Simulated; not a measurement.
## (MgSe)n/(NaCl)m (001) superlattices, rock salt type

Atoms and period relaxed at a fixed in-plane lattice; gaps on the mesh and listed points. Materials are held in the type named, stable or not.

Method: PBE (plane waves to 420 eV, PAW). Spin–orbit coupling is left out; PBE gaps are too small against experiment.

```tsv
n/m	in-plane lattice	period (Å)	PBE gap (eV)
1/15	BaO	45.97	2.42
2/14	BaO	45.91	2.63
3/3	MgSe	17.05	2.10
6/6	MgSe	34.02	2.02
10/2	MgSe	33.43	1.88
```
